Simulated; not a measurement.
**TiO2, pressure series**

The parent structure is TiO$_{2}$ in the anatase structure (space group I4_1/amd, No. 141).

TiO2 is taken in the tetragonal space group I4₁/amd, origin choice 1 (No. 141), the anatase structure, Pearson symbol tI12. Conventional cell: a = b = 3.770 Å, c = 9.552 Å, α = β = γ = 90.00°. Ti on 4a is coordinated by 6 O at 1.928–1.982 Å. O on 8e sees 3 Ti at 1.928–1.982 Å. (Neighbours: up to the widest gap in distance over summed covalent radii, below 1.35, at either atom; cation-cation and far metal-metal contacts left out.)
(The calculation used a cell of 6 atoms; values per cell refer to that cell.)

Cell and atoms are relaxed at each pressure.

Calculations: PBEsol, PAW, 420 eV (no spin-orbit coupling).

| case | c/a ratio | shortest interatomic distance | band gap |
|---|---|---|---|
| base | 2.534 | 1.928 Å | 2.11 eV |
| pressure −2 GPa | 2.549 | 1.934 Å | 2.12 eV |
| pressure −1 GPa | 2.542 | 1.931 Å | 2.11 eV |
| pressure 0.3 GPa | 2.533 | 1.927 Å | 2.11 eV |
| pressure 0.7 GPa | 2.529 | 1.926 Å | 2.10 eV |
| pressure 1.5 GPa | 2.522 | 1.924 Å | 2.10 eV |
| pressure 3 GPa | 2.510 | 1.920 Å | 2.08 eV |
| pressure 5 GPa | 2.493 | 1.915 Å | 2.06 eV |
| pressure 7.5 GPa | 2.472 | 1.909 Å | 2.04 eV |
| pressure 10 GPa | 2.450 | 1.904 Å | 2.00 eV |

Load acts through the strain it causes; cell and atoms are relaxed under it. No phonon test of stability was made. Competing high-pressure phases were not computed. The base started in C2/c and relaxed to I4_1/amd at this level. All final runs are without spin polarisation.
